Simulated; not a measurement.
Fluorite CoSi₂ was calculated with PBEsol (PAW).

Settings: plane-wave cutoff 520 eV, 22×22×22 k mesh, Fermi–Dirac smearing of 0.068 eV, no spin polarisation, scalar-relativistic PAW data made under PBE.

Computed at the level's own relaxed cell.

Hill averages of the elastic tensor: K = 194.4 GPa, G = 74.7 GPa. Volume 12.493 Å³/atom, mean atomic mass 38.368 u.

Work out the density, the sound velocities of a polycrystal and the elastic Debye temperature, and Pugh's ratio at this level.

ρ = 1.66054 × 38.368/12.493 = 5.100 g/cm³. v_l = √[(K + 4G/3)/ρ] = 7.593 km/s and v_t = √(G/ρ) = 3.827 km/s. The mean follows from 3/v_m³ = 1/v_l³ + 2/v_t³: v_m = 4.291 km/s. Θ_D = (ħ/k_B) v_m (6π²/V)^(1/3) = 76.38 K Å s/km × 4.291 × 1.6798 Å⁻¹ = 551 K, counting all atoms of the cell. K/G = 2.60, to be set beside Pugh's rough bound of 1.75 between brittle and ductile metals.
